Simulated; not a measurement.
We look at the formation energy of WC (rock salt, Fm-3m) from the elements. Reaction: C (graphite) + W (bcc) → WC (rock salt). A negative value means that the right-hand side lies lower. The value is per atom of the solid.

WC (rock salt, Fm-3m), 2 atoms in the cell; this is a cell whose start was taken from, or built on, an entry of a structure database, and that this text hasn't matched to a measured one; spin state with PBE: run without spin, k-point mesh 14×14×14 on the run's own vectors.
```yaml
crystal:
  lattice:
    - [0.00000, 2.17583, 2.17583]
    - [2.17583, 0.00000, 2.17583]
    - [2.17583, 2.17583, 0.00000]
  atoms:
    - { symbol: W, position: [0.00000, 0.00000, 0.00000] }
    - { symbol: C, position: [0.50000, 0.50000, 0.50000] }
```

C (graphite, P6₃/mmc), 4 atoms in the cell, k-point mesh 18×18×6 on the run's own vectors. Conventional cell: a = 2.4650 Å, b = 2.4650 Å, c = 6.7411 Å, α = 90.00°, β = 90.00°, γ = 120.00°.

W (bcc, Im-3m), 1 atom in the cell; spin state with PBE: run without spin, k-point mesh 26×26×26 on the run's own vectors. Conventional cell: a = b = c = 3.159 Å, α = β = γ = 90.00°.

Plane-wave PAW calculations with the program, its PAW set soft_1, cutoff 420 eV, 500 eV for r2SCAN. The structures are at rest with PBE+D3(BJ); other levels are single points on them. Neutral cells; Fermi-Dirac smearing of at most 0.10 eV in the solids, energies taken to zero width. The lattices are those relaxed with PBE+D3(BJ), so at other levels the solids can be strained, which adds to the spread. A dispersion term (D3(BJ), or D4 for r2SCAN) was computed beside these levels and is taken off wherever the name lacks it. Space groups of crystals are read within 0.01 Å. Static lattices, no vibrational contributions. Spin-orbit coupling is left out.

Q: Give the value at the level r2SCAN+D4.

A: 0.30 eV/atom, for C (graphite) + W (bcc) → WC (rock salt).

Q: What do the other levels give, and how wide is the spread?

A: 
| Method | value (eV/atom) | less r2SCAN+D4 |
|---|---|---|
| PBE | 0.30 | 0.00 |
| r2SCAN | 0.32 | 0.02 |

The levels shown span 0.02 eV/atom, from PBE (0.30) to r2SCAN (0.32).
